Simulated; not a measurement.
## Response to strain in TlBr

The parent structure is TlBr in the CsCl type structure (space group Pm-3m, No. 221; a = 4.0532 Å). Axes: x, y, z lie along the cube axes.

Strains are applied to the cell and any free atomic positions relax; under biaxial strain the out-of-plane vector relaxes too.

Computed with DFT with PBE, PAW potentials and a 420 eV plane-wave cutoff, no spin-orbit coupling.

Candidates:
(a) biaxial strain +3.00 %, plane normal [001], relaxed out of plane
(b) biaxial strain −3.00 %, plane normal [001], relaxed out of plane
(c) biaxial strain +1.00 %, plane normal [001], relaxed out of plane
(d) biaxial strain −0.50 %, plane normal [001], relaxed out of plane
(e) biaxial strain −2.50 %, plane normal [001], relaxed out of plane

Notes on the quantities. in-plane stress: mean in-plane stress (compression positive).

Problem. Order them by in-plane stress, highest first.

Solution. (b) biaxial strain −3.00 %, plane normal [001], relaxed out of plane (+1.3 GPa), (e) biaxial strain −2.50 %, plane normal [001], relaxed out of plane (+1.0 GPa), (d) biaxial strain −0.50 %, plane normal [001], relaxed out of plane (+0.2 GPa), (c) biaxial strain +1.00 %, plane normal [001], relaxed out of plane (-0.4 GPa), (a) biaxial strain +3.00 %, plane normal [001], relaxed out of plane (-1.1 GPa)

No phonon test of stability was made.
